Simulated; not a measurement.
The reference is Mg2Ge in the anti-fluorite structure (space group Fm-3m, No. 225; a = 6.421 Å). Axes: x, y, z lie along the cube axes.

The values are results of DFT with PBE, PAW potentials and a 420 eV plane-wave cutoff, without spin-orbit coupling, not measurements.

It is then changed as follows: the cell is stretched by 3.00 % along z with no lateral relaxation, atoms relaxed at fixed cell.

**Question.** Predict the stress tensor and what it implies for the stiffness.

**Answer.** Stress of the strained cell less that of the base (GPa, compression positive):
```
  -0.55    0.00    0.00
   0.00   -0.55    0.00
   0.00    0.00   -3.01
```

Then −Δσ_ii/ε with ε = 0.0300 gives secant stiffness values (nonlinear terms included at this strain): C33 ≈ 100 GPa, C13 ≈ 18 GPa and C23 ≈ 18 GPa.

As a check, the harmonic strain energy −½ V₀ Δσ:ε is 6.2 meV/atom; the computed energy rise is 6.4 meV/atom.

No phonon test of stability was made.
